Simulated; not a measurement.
Base system: KTaO3 in the cubic perovskite structure (space group Pm-3m, No. 221; a = 3.989 Å).

The values are results of r2SCAN (PAW, without spin-orbit coupling), earlier PAW set, not measurements.

Carriers are added at fixed cell with a uniform background; the Fermi–Dirac width is that of 300 K. The 12×12×12 k-mesh is coarse for so small a width, so the Fermi levels are rough.

One change was made to it. Results:

| quantity | base | after |
|---|---|---|
| gap between the host's bands | 2.64 eV | 2.92 eV |
| Fermi level relative to the doped band's edge (positive inside the band; to 0.05 eV) | – | +0.50 eV |
| gap character | indirect, R → Γ | indirect, R → Γ |

Q: Which of these changes matches the shifts?
A. electrons 1.0×10^22 cm⁻³
B. electrons 5.0×10^21 cm⁻³
C. electrons 7.0×10^21 cm⁻³
D. holes 5.0×10^21 cm⁻³

A: B, electrons 5.0×10^21 cm⁻³. For comparison, the Fermi level from band edge in the other runs: electrons 7.0×10^21 cm⁻³ gives +0.80 eV; electrons 1.0×10^22 cm⁻³ gives +0.90 eV; holes 5.0×10^21 cm⁻³ gives +0.15 eV. The uneven steps between the electron dopings shouldn't be read as a feature of the bands, since the k-mesh samples few levels near the band edge.

Charged cell with a jellium background: band edges are those of the host's band count, energies are not comparable with the neutral cell, and many-body gap narrowing is missing. With Ta present, leaving out spin-orbit coupling can change the band edges. Whether these cells are dynamically stable was not tested.
